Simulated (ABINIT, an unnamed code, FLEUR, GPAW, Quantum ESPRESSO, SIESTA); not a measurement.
Code comparison for BeO (P6_3mc, 4 atoms in the cell)

Self-consistent single point.

```
CELL_PARAMETERS angstrom
      2.71718     0.00000     0.00000
     -1.35859     2.35315     0.00000
      0.00000     0.00000     4.41322
ATOMIC_POSITIONS crystal
  Be 0.33333 0.66667 0.00016
  Be 0.66667 0.33333 0.50016
  O  0.33333 0.66667 0.37734
  O  0.66667 0.33333 0.87734
```

Shared settings, as the unnamed code writes them: kpoints.mp_grid.grid = 1 1 1; scf.occupations.method = fixed. Potentials and cutoffs stand in the table.

```tsv
code	model	pressure (GPa)	largest force (eV/Å)	cutoff
FLEUR	PBE, all-electron FLAPW (FLEUR), scalar-relativistic valence	–	1.617	Kmax 4.1 1/bohr
SIESTA	GGA PBE, numerical atomic orbitals DZP, PseudoDojo PBE standard norm-conserving potentials (rewritten from UPF to PSML)	65.85	–	grid 300 Ry
ABINIT	PBE, PAW (JTH v2.0 PBE PAW)	64.54	1.624	24 Ha
unnamed code	PBE, PAW files	65.29	1.612	default
Quantum ESPRESSO	PBE, GBRV 1.5 ultrasoft (PBE) pseudopotentials	66.28	1.609	40 Ry
GPAW	PBE, GPAW PAW datasets PBE (gpaw-data 1.0.1)	–	1.558	950 eV
```

Size of the force on each atom (eV/Å): Sizes of forces hide their directions.

```
code                Be1    Be2     O3     O4
----------------  -----  -----  -----  -----
FLEUR             1.609  1.609  1.617  1.617
ABINIT            1.624  1.624  1.624  1.624
unnamed           1.612  1.612  1.612  1.612
Quantum ESPRESSO  1.609  1.609  1.609  1.609
GPAW              1.558  1.558  1.555  1.555
```

A dash marks a value that a program does not give, or that is left out as unsure.

The spread over the programs that give each value: pressure within 1.74 GPa; largest force within 0.066 eV/Å.

SIESTA uses small atom-centred bases, whose incompleteness enters pressures, forces and empty levels differently from a plane-wave cutoff. FLEUR treats all electrons, but the usual bases taken here (sphere radii, linearisation, local orbitals, empty states) were not tested for convergence, so the values are no reference for the others. The unnamed code's pressure is given at a fixed set of plane waves, as the other plane-wave codes print theirs; with its correction for the finite basis it is 65.76 GPa (the shift of 0.47 GPa shows how far the cutoff is from converged). The pressure of GPAW is left out: its cutoff lies under the one at which its stress was checked.

On the base mesh (9 9 5) the same programs gave: the unnamed code pressure -1.77 GPa, gap on the mesh 7.404 eV; Quantum ESPRESSO pressure -0.83 GPa, gap on the mesh 7.440 eV; ABINIT pressure -2.30 GPa; SIESTA pressure -5.37 GPa.

On the base mesh the largest force is only 0.025 eV/Å in the unnamed code and 0.023 eV/Å in GPAW. The large forces and pressures in the tables therefore come from sampling the Γ point alone and are no properties of BeO: the tables only compare the programs at equal, unconverged settings.

The starting cell comes from a database of computed structures (which also holds hypothetical and non-ambient phases and stackings), without a prior relaxation at this level. Its lattice was rescaled by a random factor within 2.5 % of one.

Left out of this page: CP2K (on another mesh).

Keys are those of the unnamed code.
